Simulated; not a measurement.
The reference is SnTe in the rock salt structure (space group Fm-3m, No. 225; a = 6.409 Å). Axes: x, y, z lie along the cube axes.

Calculations: PBE (plane waves to 420 eV, PAW, no spin-orbit coupling), earlier PAW set.

For the base:

The pressure is 0.01 GPa and the shortest interatomic distance is 3.205 Å.

It is then changed as follows: the cell is compressed by 2.98 % along y with no lateral relaxation; the atoms relax in the strained cell.

Question: Estimate the effect on the pressure, energy relative to the base and shortest interatomic distance.

Answer: The pressure (mean of the normal stresses, compression positive) rises by 1.43 GPa (0.01 GPa → 1.44 GPa); the energy goes up by 12 meV/atom; the shortest interatomic distance decreases by 0.0955 Å (3.205 Å → 3.109 Å).

No phonon test of stability was made.

The program is an electronic-structure code.
